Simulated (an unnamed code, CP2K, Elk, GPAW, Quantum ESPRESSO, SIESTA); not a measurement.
# CdSiP₂ (I-42d, 8 atoms in the cell) computed with different codes at matched settings

Self-consistent single point.

```
CELL_PARAMETERS angstrom
     -2.72093     2.72093     5.36212
      2.72093    -2.72093     5.36212
      2.72093     2.72093    -5.36212
ATOMIC_POSITIONS crystal
  Cd 0.75000 0.25000 0.50000
  Cd 0.00000 0.00000 0.00000
  Si 0.25000 0.75000 0.50000
  Si 0.50000 0.50000 0.00000
  P  0.13240 0.12500 0.50740
  P  0.61760 0.62500 0.49260
  P  0.37500 0.86760 0.99260
  P  0.87500 0.38240 0.00740
```

All programs got the same cell, k-point mesh and kind of occupations (in the unnamed code's words: kpoints.mp_grid.grid = 6 6 6; scf.occupations.method = gaussian; scf.occupations.width = 0.02 Ry); potentials, basis and cutoffs are each program's usual ones.

| code | model | pressure (GPa) | largest force (eV/Å) | gap on the mesh (eV) | k-points | cutoff |
|---|---|---|---|---|---|---|
| SIESTA | GGA PBE, numerical atomic orbitals TZP, PseudoDojo PBE standard norm-conserving potentials (rewritten from UPF to PSML) | 9.95 | 2.611 | 1.191 | 132 | grid 300 Ry |
| Quantum ESPRESSO | PBE, GBRV 1.5 ultrasoft (PBE) pseudopotentials | 9.06 | 2.701 | 1.180 | 30 | 40 Ry |
| unnamed code | PBE, default PAW files | 8.93 | 2.649 | 1.182 | 30 | 30.9 Ry |
| GPAW | PBE, GPAW PAW datasets PBE (gpaw-data 1.0.1) | 9.04 | 2.605 | – | 30 | 600 eV |
| Elk | PBE, all-electron FP-LAPW, Elk's shipped species files, default APW+lo basis | – | – | 1.179 | 41 | default |
| CP2K | PBE, GPW, DZVP-MOLOPT-PBE-GTH basis, GTH-PBE potentials (POTENTIAL_UZH) | 10.09 | 2.791 | 1.309 | 112 | grid 500 Ry |

A dash marks a value that a program does not give, or that is left out as unsure.

No gap is tabulated for GPAW: it is not read from that output, or partly filled or unconverged empty levels leave it unsure.

Gaps are read on the mesh. In the unnamed code's run both band edges lie at Γ, which is on the mesh; a band edge between the mesh points could only make the gap smaller.

The spread over the programs that give each value: pressure within 1.16 GPa; largest force within 0.186 eV/Å; gap on the mesh within 0.130 eV.

The starting cell was generated: these elements placed on a structure prototype, without a prior relaxation; it need not be a known phase or ordering of this composition. On the unnamed code's run: In the base run, with a pressure of about 9 GPa the cell is away from its equilibrium volume at this level. In the base run, forces exceed 1 eV/Å.

**Question.** Why do the programs differ, and what cannot be compared?

**Answer.** Differences of this kind can come from the potentials, where these differ, and from what each basis and cutoff leave unconverged. The valence holds different numbers of electrons (SIESTA 68, Quantum ESPRESSO 52, the unnamed code 68, GPAW 52, CP2K 52). The zero of total energies and Fermi levels follows the potentials and each program's conventions, so they are not compared here. SIESTA and CP2K use small atom-centred bases, whose incompleteness enters pressures, forces and empty levels differently from a plane-wave cutoff. Elk treats all electrons, but the usual bases taken here (sphere radii, linearisation, local orbitals, empty states) were not tested for convergence, so the values are no reference for the others. The unnamed code's pressure is given at a fixed set of plane waves, as the other plane-wave codes print theirs; with its correction for the finite basis it is 8.97 GPa. The unnamed code's smearing width was typed in Ry to four decimals, so it matches the others to well under one per cent. The programs reduce the same mesh by symmetry to different extents, which changes the work and not the result.

Left out of this page: ABINIT and FLEUR (stopped by limits of time or memory).

Keys are those of the unnamed code.
